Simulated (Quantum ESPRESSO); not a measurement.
Input and output of a zone-centre phonon calculation for Hf₂Si (I4/mcm, 6 atoms in the cell) (Quantum ESPRESSO).

Level of theory: LDA (PW92), PseudoDojo standard norm-conserving (LDA) pseudopotentials (plane waves; Quantum ESPRESSO).

```xyz
6
Lattice="3.2852 -3.2852 2.5906 3.2852 3.2852 2.5906 -3.2852 -3.2852 2.5906" Properties=species:S:1:pos:R:3 pbc="T T T"
Hf    -2.2570     1.0282     2.5906
Hf    -1.0282     2.2570     0.0000
Hf    -4.3134     1.0282     0.0000
Hf     1.0282     2.2570     2.5906
Si     0.0000     0.0000     3.8859
Si     0.0000     0.0000     1.2953
```

Reference input (self-consistent single point, DFT, LDA (PW92), plane waves, PseudoDojo standard norm-conserving (LDA) pseudopotentials): ecutwfc = 60 Ry; occupations = smearing; smearing = gauss; degauss = 0.0073499 Ry; potentials = {Hf: Hf.upf, Si: Si.upf}; K_POINTS = automatic 4 4 4 0 0 0; conv_thr = 1e-09 Ry; mixing_beta = 0.4. This run's input differs from it in these lines:

```diff
@@ -14,3 +14,3 @@
   ntyp = 2,
-  ecutwfc = 60,
+  ecutwfc = 30,
   occupations = 'smearing',
```

Step 2 (ph.x):

```fortran
phonons at the zone centre
&INPUTPH
  prefix = 'pwscf',
  outdir = './work',
  tr2_ph = 1.0d-14,
  fildyn = 'dyn.G',
/
0.0 0.0 0.0
```

Step 3 (dynmat.x):

```fortran
&INPUT
  fildyn = 'dyn.G',
  asr = 'simple',
/
```

Output, abridged:

Output of step 1:

```
     Self-consistent Calculation

     iteration #  1     ecut=    30.00 Ry     beta= 0.40

     Threshold (ethr) on eigenvalues was too large:
     Diagonalizing with lowered threshold

     total energy              =    -468.65079654 Ry
     estimated scf accuracy    <       0.15883782 Ry

     iteration #  2     ecut=    30.00 Ry     beta= 0.40

     total energy              =    -468.66315367 Ry
     estimated scf accuracy    <       0.02386163 Ry

     iteration #  3     ecut=    30.00 Ry     beta= 0.40

     total energy              =    -468.66524292 Ry
     estimated scf accuracy    <       0.00342061 Ry

   [... 6 blocks of this kind left out ...]

     iteration # 10     ecut=    30.00 Ry     beta= 0.40

     total energy              =    -468.66578488 Ry
     estimated scf accuracy    <          5.1E-09 Ry

     iteration # 11     ecut=    30.00 Ry     beta= 0.40
     End of self-consistent calculation

     the Fermi energy is    13.5513 ev

!    total energy              =    -468.66578488 Ry
     estimated scf accuracy    <          5.9E-10 Ry
     smearing contrib. (-TS)   =      -0.00116175 Ry
     internal energy E=F+TS    =    -468.66462313 Ry

     convergence has been achieved in  11 iterations

     Forces acting on atoms (cartesian axes, Ry/au):

     atom    1 type  1   force =     0.00188948    0.00188948    0.00000000
     atom    2 type  1   force =    -0.00188948   -0.00188948    0.00000000
     atom    3 type  1   force =    -0.00188948    0.00188948    0.00000000
     atom    4 type  1   force =     0.00188948   -0.00188948    0.00000000
     atom    5 type  2   force =     0.00000000    0.00000000    0.00000000
     atom    6 type  2   force =     0.00000000   -0.00000000   -0.00000000

     Total force =     0.005344     Total SCF correction =     0.000020

          total   stress  (Ry/bohr**3)                   (kbar)     P=     -284.88
  -0.00197951  -0.00000000   0.00000000         -291.20       -0.00        0.00
   0.00000000  -0.00197951  -0.00000000            0.00     -291.20       -0.00
   0.00000000  -0.00000000  -0.00185071            0.00       -0.00     -272.25

   JOB DONE.
```

Output of step 2:

```
     Reading xml data from directory:

     ./work/pwscf.save/

     G-vector sticks info
     --------------------
     sticks:   dense  smooth     PW     G-vecs:    dense   smooth      PW
     Sum         943     943    311                16829    16829    3201

     Reading collected, re-writing distributed wavefunctions in ./work/

     Number and degeneracy of irreps per q-point
       N         xq(1)         xq(2)         xq(3)   N irreps
       1   0.000000000   0.000000000   0.000000000      13
        1   1   1   1   1   2   2   1   1   1   2   2   2

     Calculation of q =    0.0000000   0.0000000   0.0000000

     phonons at the zone centre

     bravais-lattice index     =            7
     lattice parameter (alat)  =      12.4162  a.u.
   [... lines left out ...]
     Representation     5      1 modes -  To be done

     Representation     6      2 modes -  To be done

     Representation     7      2 modes -  To be done

     Representation     8      1 modes -  To be done

     Representation     9      1 modes -  To be done

     Representation    10      1 modes -  To be done

     Representation    11      2 modes -  To be done

     Representation    12      2 modes -  To be done

     Representation    13      2 modes -  To be done

     Alpha used in Ewald sum =   1.1000
     Representation #   1 mode #   1

     Self-consistent Calculation

      iter #   1   av.it.:   7.6
      thresh= 1.000E-02 alpha_mix =  0.700 |ddv_scf|^2 =  3.452E-05

      iter #   2   av.it.:  11.6
      thresh= 5.876E-04 alpha_mix =  0.700 |ddv_scf|^2 =  5.323E-05

   [... 4 blocks of this kind left out ...]

      iter #   7   av.it.:  12.2
      thresh= 3.298E-08 alpha_mix =  0.700 |ddv_scf|^2 =  4.827E-15
     End of self-consistent calculation

     Convergence has been achieved

     Representation #   2 mode #   2

     Self-consistent Calculation

      iter #   1   av.it.:   7.0
      thresh= 1.000E-02 alpha_mix =  0.700 |ddv_scf|^2 =  1.648E-05

      iter #   2   av.it.:  11.3
      thresh= 4.060E-04 alpha_mix =  0.700 |ddv_scf|^2 =  1.280E-05

   [... 3 blocks of this kind left out ...]

      iter #   6   av.it.:  11.3
      thresh= 1.045E-07 alpha_mix =  0.700 |ddv_scf|^2 =  6.913E-15

     End of self-consistent calculation

     Convergence has been achieved

   [... 10 blocks of this kind left out ...]

     Representation #  13 modes #  17  18

     Self-consistent Calculation

      iter #   1   av.it.:   7.5
      thresh= 1.000E-02 alpha_mix =  0.700 |ddv_scf|^2 =  3.878E-06

      iter #   2   av.it.:  13.8
   [... lines left out ...]
     freq (   9-   9) =        109.7  [cm-1]   --> B_1u X_2' M_2'
     freq (  10-  10) =        125.0  [cm-1]   --> A_2g X_4  M_4
     freq (  11-  11) =        142.4  [cm-1]   --> B_1g X_2  M_2   R
     freq (  12-  12) =        146.0  [cm-1]   --> A_1g X_1  M_1   R
     freq (  13-  13) =        247.1  [cm-1]   --> A_2u X_4' M_4'  I
     freq (  14-  15) =        301.9  [cm-1]   --> E_u  X_5' M_5'  I
     freq (  16-  17) =        327.6  [cm-1]   --> E_g  X_5  M_5   R
     freq (  18-  18) =        334.8  [cm-1]   --> A_2g X_4  M_4
   JOB DONE.
```

Output of step 3:

```
     diagonalizing the dynamical matrix ...

 q =      0.00000000     0.00000000     0.00000000
 **************************************************************************
     freq (    1) =      -0.000000 [THz] =      -0.000005 [cm-1]
 (  0.077873   0.000000    -0.032402   0.000000     0.399440   0.000000   )
 (  0.077873   0.000000    -0.032402   0.000000     0.399440   0.000000   )
 (  0.077873   0.000000    -0.032402   0.000000     0.399440   0.000000   )
 (  0.077873   0.000000    -0.032402   0.000000     0.399440   0.000000   )
 (  0.077873   0.000000    -0.032402   0.000000     0.399440   0.000000   )
 (  0.077873   0.000000    -0.032402   0.000000     0.399440   0.000000   )
     freq (    2) =       0.000000 [THz] =       0.000003 [cm-1]
   [... lines left out ...]
 ( -0.037661   0.000000     0.037661   0.000000     0.000000   0.000000   )
 (  0.037661   0.000000     0.037661   0.000000     0.000000   0.000000   )
 ( -0.037661   0.000000    -0.037661   0.000000    -0.000000   0.000000   )
 (  0.000000   0.000000    -0.000000   0.000000    -0.703084   0.000000   )
 ( -0.000000   0.000000     0.000000   0.000000     0.703084   0.000000   )
 **************************************************************************
```

The run converged in 11 iterations. 

Summary of the result:
* **Free energy E − TS**: -6376.5228 eV (not converged at the 30 Ry cutoff: the reference input at 60 Ry gives -6380.6125 eV)
* **Fermi level (on the code's own zero)**: 13.55 eV
* **Pressure**: -28.49 GPa (not converged at the 30 Ry cutoff: the reference input at 60 Ry gives -8.45 GPa for the same cell)
* **Largest force (vector length)**: 0.069 eV/Å
* **Zone-centre frequencies (cm⁻¹; negative means imaginary; at the 30 Ry cutoff, not checked at a higher one)**: 0, 0, 0, 100, 100, 103, 103, 107, 110, 125, 142, 146, 247, 302, 302, 327, 327, 335

The starting cell comes from a database of computed structures (which also holds hypothetical and non-ambient phases and stackings), without a prior relaxation at this level. Its lattice was rescaled by up to half a per cent.
